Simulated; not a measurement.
## Dislocation cores: Sc (hcp), 1/3<11-20> edge dipole along [0001]

Calculation: PBE (plane waves to 420 eV, PAW).

Two lines of opposite Burgers vector (3.318 Å) along the third cell vector, in a periodic array with alternating signs; 72 atoms, 1 lattice period(s) along the line, lines started 9.954 Å apart from the isotropic elastic field, cell sheared by the plastic strain and held. Neutral cell; one period admits no reconstruction along the line. Start: wide gap of the prism planes, start 0.02 a. The relaxation kept the symmetry of its start, so a lower minimum of less symmetry isn't excluded. k-points: Γ-centred 1×1×7 mesh; occupations: Fermi-Dirac, 0.10 eV; spin polarisation not allowed. Scalar-relativistic, no spin-orbit coupling.

Only a few starting structures were tried, so a lower one may exist.

```yaml
energy over the perfect cell per length of line (core and elastic energy of this array): 0.160 eV/Å
distance_between_the_nearest_two_lines_after_relaxation: 9.4 Å
pressure_of_the_held_cell: 0.02 GPa
place_of_the_lines_against_their_start: within 1.6 Å
number of neighbours within 3.793 Å: 11 for 12 atoms, 12 for 48 atoms, 13 for 12 atoms
mean Sc-Sc distance (least to greatest): 3.275 Å (3.064 to 3.636)
```
